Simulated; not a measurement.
Mg$_{2}$Sn in the cubic Laves (MgCu2 type) structure (space group Fd-3m, No. 227)

```
Mg2Sn
1.0
    0.00000     4.11910     4.11910
    4.11910     0.00000     4.11910
    4.11910     4.11910     0.00000
Sn Mg
2 4
Direct
  0.00000   0.00000   0.00000
  0.25000   0.25000   0.25000
  0.62500   0.62500   0.62500
  0.12500   0.62500   0.62500
  0.62500   0.62500   0.12500
  0.62500   0.12500   0.62500
```

Computed with plane-wave PAW DFT at the PBEsol level (unnamed code 420 eV), no spin-orbit coupling. Settings: 10×10×10 k-points, 0.05 eV Fermi–Dirac smearing.

| Property | Result |
|---|---|
| Volume per atom | 23.30 Å³ |
| Density | 3.98 g/cm³ |
| Band gap | zero |
| Total energy | -3257.954 eV/atom (σ→0; compares only within this code and set-up) |

This Laves cell is hypothetical: Mg$_{2}$Sn ordinarily crystallises in the antifluorite structure (Fm-3m), which is a narrow-gap semiconductor. No phonon test of stability was made.
